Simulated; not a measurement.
**Several settings converged on Tl (P6_3/mmc, 2 atoms in the cell)**

```
CELL_PARAMETERS angstrom
      1.72481    -2.98746     0.00000
      1.72481     2.98746     0.00000
      0.00000     0.00000     5.50344
ATOMIC_POSITIONS crystal
  Tl 0.33333 0.66667 0.25000
  Tl 0.66667 0.33333 0.75000
```

Base method: PBE (plane waves, PAW).

Base settings: basis.ecutwfc = 420 eV; kpoints.mp_grid.grid = 11 11 6; hamiltonian.xc = pbe; hamiltonian.pseudopotentials = {kind: paw} (the program's default PAW files); scf.occupations.method = gaussian; scf.occupations.width = 0.1 eV.

Core times come from one kind of shared machine, to one figure; runs under 30 s give none.

**Zone-centre phonons against the cutoff**

In this ladder: phonons.method = dfpt.

The mesh stays at the base's, so the ladder's end is converged at best in this setting alone.

Frequencies are those of the unrelaxed cell, without the LO-TO term of polar crystals.

Only quantities that move along the ladder and can be compared are tabulated.

```tsv
basis.ecutwfc	highest zone-centre frequency (cm⁻¹)
210 eV	104.5
250 eV	82.3
295 eV	85.6
355 eV	86.3
420 eV	86.2
505 eV	86.2
630 eV	86.2
```

Coarsest basis.ecutwfc that holds the highest zone-centre frequency within 1 cm⁻¹ of the last step, with all finer ones: 295 eV; the step before is off by 3.9 cm⁻¹.

**The force threshold of a relaxation**

On Tl (P-3m1, 2 atoms in the cell): one atom moved by 0.15 angstrom.

In this ladder: relax = atoms.

The mesh stays at the base's, so the ladder's end is converged at best in this setting alone.

Only quantities that move along the ladder and can be compared are tabulated.

| relax.f_tol | free energy less the last step's (meV/atom) | largest force left (eV/Å) | relaxation steps |
|---|---|---|---|
| 0.2 eV/Å | 0.47 | 0.0733 | 2 |
| 0.1 eV/Å | 0.47 | 0.0733 | 3 |
| 0.05 eV/Å | 0.00 | 0.0013 | 3 |
| 0.03 eV/Å | 0.00 | 0.0011 | 3 |
| 0.02 eV/Å | 0.00 | 0.0010 | 3 |
| 0.01 eV/Å | 0.00 | 0.0010 | 4 |
| 0.005 eV/Å | 0.00 | 0.0009 | 4 |
| 0.002 eV/Å | 0.00 | 0.0008 | 4 |
| 0.001 eV/Å | 0.00 | 0.0008 | 4 |

Coarsest relax.f_tol that holds the free energy within 0.05 meV/atom of the last step, with all finer ones: 0.05 eV/Å; the step before is off by 0.47 meV/atom.

Coarsest relax.f_tol that holds the largest force left within 0.01 eV/Å of the last step, with all finer ones: 0.05 eV/Å; the step before is off by 0.072 eV/Å.

Two neighbours can agree and both be off: 0.2 eV/Å and 0.1 eV/Å differ by 0.00 meV/atom in the free energy, yet lie about 0.47 meV/atom from the last step.

**The q mesh of the phonons**

In this ladder: kpoints.mp_grid.grid = 12 12 6; phonons.method = dfpt.

Only quantities that move along the ladder and can be compared are tabulated.

Thermal sums run over frequencies interpolated from this q mesh.

| phonons.qmesh | zero-point energy (meV/atom) | vibrational free energy at 300 K (meV/atom) | core time / last (rough) |
|---|---|---|---|
| 1 1 1 | 6.90 | -147.99 | 0.10 |
| 2 2 2 | 9.72 | -114.16 | 0.4 |
| 3 3 3 | 9.80 | -112.78 | 1 |

Coarsest phonons.qmesh that holds the zero-point energy within 1 meV/atom of the last step, with all finer ones: 2 2 2, at about 0.4 of the last step's time; the step before is off by 2.9 meV/atom.

Coarsest phonons.qmesh that holds the vibrational free energy at 300 K within 2 meV/atom: not settled: the last two steps still differ by 1.4 meV/atom, over half the tolerance, so the ladder does not show it.

On the base run: the starting cell has typed, rounded lattice constants, without a prior relaxation at this level. Its lattice was rescaled by up to half a per cent. In the base run, with a pressure of about 4 GPa the cell is away from its equilibrium volume at this level.

Keys are those of the program.
